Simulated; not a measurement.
What Hg → Ga does to HgS

The parent structure is HgS in the zinc blende structure (space group F-43m, No. 216; a = 5.992 Å).

Perturbation: full substitution Hg → Ga; the structure is relaxed again.

Calculations: DFT with PBE, PAW potentials and a 420 eV plane-wave cutoff, no spin-orbit coupling, earlier PAW set. k-mesh 14×14×14 (Γ-centred); smearing 0.05 eV (Fermi–Dirac), for the changed cell.

The volume per atom decreases by 1.101 Å³ (26.89 Å³ → 25.78 Å³) and the density drops by 3.907 g/cm³, from 7.18 g/cm³ to 3.28 g/cm³. The lattice parameter a decreases by 0.083 Å, from 5.992 Å to 5.909 Å and the space group is still F-43m (No. 216). The band gap stays zero.

With Hg present, leaving out spin-orbit coupling can change the band edges. Stability against distortions was not tested. As relaxed here, GaS is a hypothetical phase, not in the database extracts checked. The final runs are not spin-polarised. An odd electron count without spin: GaS. A zero or small gap of HgS can be the functional's error rather than a property of the material.
